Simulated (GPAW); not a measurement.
**Convergence test for BaMg14Cu (Amm2, 16 atoms in the cell)**

```
CELL_PARAMETERS angstrom
     10.49257     0.00000     0.00000
      0.00000     3.15234     5.96892
      0.00000    -3.15234     5.96892
ATOMIC_POSITIONS crystal
  Ba 0.50000 0.69591 0.69591
  Mg 0.00000 0.17088 0.17088
  Mg 0.00000 0.66562 0.66562
  Mg 0.50000 0.18810 0.70398
  Mg 0.50000 0.70398 0.18810
  Mg 0.00000 0.17458 0.66032
  Mg 0.00000 0.66032 0.17458
  Mg 0.24043 0.31978 0.82782
  Mg 0.75957 0.82782 0.31978
  Mg 0.75957 0.31978 0.82782
  Mg 0.24043 0.82782 0.31978
  Mg 0.28378 0.31325 0.31325
  Mg 0.71622 0.31325 0.31325
  Mg 0.22749 0.83829 0.83829
  Mg 0.77251 0.83829 0.83829
  Cu 0.50000 0.14230 0.14230
```

Method of the run: LDA (Perdew-Wang 92), GPAW PAW datasets LDA (gpaw-data 1.0.1) (plane waves; GPAW).

The starting cell comes from a database of computed structures (which also holds hypothetical and non-ambient phases and stackings), without a prior relaxation at this level. Its lattice was rescaled by a random factor within 2.5 % of one. Spin polarisation is off. Without a gap this mesh is coarse (it stands for a supercell whose shortest vector is 19 Å).

Held fixed: mode = pw; xc = LDA; kpts = 2 3 3; mesh shift (steps) = 0 0 0; occupations.name = fermi-dirac; occupations.width = 0.1 eV; nbands = -22; convergence.density = 1e-05 e/electron; symmetry.symmorphic = false; symmetry.tolerance = 0.0005; maxiter = 120.

ΔF is the free energy per atom less that of the last row (1040 eV).

```tsv
ecut	ΔF (meV/atom)	pressure (GPa)	largest force (eV/Å)	plane waves	iterations
320 eV	189.3	-5.34	0.166	5158	27
400 eV	…	-4.17	0.158	7196	27
480 eV	15.7	-2.99	0.161	9461	27
560 eV	5.0	-2.53	0.159	11926	28
640 eV	…	-2.46	0.159	14534	30
720 eV	1.80	-2.46	0.159	17364	29
800 eV	0.83	-2.44	0.159	20348	25
920 eV	0.15	-2.42	0.159	25076	24
1040 eV	0.00	-2.41	0.157	30116	25
```

Complete the blanks.


- 400 eV, ΔF (meV/atom): 63.1
- 640 eV, ΔF (meV/atom): 3.0
